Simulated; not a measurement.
**A computed series for Hf: response to strain**

The reference is Hf in the hcp (Mg type) structure (space group P6_3/mmc, No. 194; a = 3.2039 Å, c = 5.0724 Å; relaxed with 0.1 eV smearing). Axes: x lies along a and z along c of the hexagonal cell.

Strains are applied to the cell and any free atomic positions relax.

Levels (PAW, earlier PAW set): PBE (420 eV, no spin-orbit coupling); r2SCAN (500 eV, without spin-orbit coupling).

The base cell above is that of PBE; each level relaxes its own structures.

Notes on the quantities. energy relative to the base: free energy F.

```tsv
case	energy relative to the base, PBE	energy relative to the base, r2SCAN
isotropic strain −1.32 %	+12 meV/atom	+12 meV/atom
isotropic strain +3.51 %	+77 meV/atom	+79 meV/atom
uniaxial strain ε_xx = +0.91 %	+1.0 meV/atom	+1.1 meV/atom
```

The two levels differ by at most about 2.3 meV/atom. They put the cases in the same order.

Whether these cells are dynamically stable was not tested. All final runs are without spin polarisation.
